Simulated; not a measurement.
Base system: InAs in the zinc blende structure (space group F-43m, No. 216).

```
InAs
1.0
    0.00000     3.04346     3.04346
    3.04346     0.00000     3.04346
    3.04346     3.04346     0.00000
As In
1 1
Cartesian
  4.56519   4.56519   4.56519
  0.00000   0.00000   0.00000
```

The other end (x = 1) is AgAs in the zinc blende structure (space group F-43m, No. 216; a hypothetical phase, not in the database extracts checked): 23.91 Å³/atom, gap zero; this end may not be an ambient phase.

Computed with Kohn–Sham DFT with the PBEsol functional, run with PAW and 420 eV plane waves, spin-orbit coupling left out.

Now apply this change: a fraction x = 0.25 of the In sites is given to Ag, ordered in a cell of 8 atoms (starting symmetry I-42m) and fully relaxed.

Tabulated Pauling electronegativity and covalent radius: In 1.78, 1.42 Å; Ag 1.93, 1.45 Å.

Starting cell:

```xyz
8
Lattice="0.0000 -6.0090 0.0000 0.0000 0.0000 -6.0090 6.0090 3.0045 3.0045" Properties=species:S:1:pos:R:3 pbc="T T T"
As     4.5067    -1.5022    -1.5022
As     4.5067     1.5022     1.5022
As     1.5022    -1.5022    -4.5067
As     1.5022    -4.5067    -1.5022
Ag     0.0000     0.0000     0.0000
In     0.0000    -3.0045    -3.0045
In     3.0045    -3.0045     0.0000
In     3.0045     0.0000    -3.0045
```

Question: How does this affect the mixing energy, mean first-shell distances and deviation of the volume from the linear?

Answer: The mixing energy amounts to +0.03 eV/atom (to 0.01 eV only: unlike meshes or grids) (against an end that may be hypothetical); the mean first-shell distances is In–As 2.633 Å (end compound 2.636 Å), Ag–As 2.521 Å (end compound 2.495 Å); the deviation of the volume from the linear (Vegard-type) interpolation comes out as +0.1 %.

These are small ordered cells, not random alloys; other orderings at the same x differ. Whether these cells are dynamically stable was not tested. All final runs are without spin polarisation. The zero or small gap of InAs can change with the level of theory.
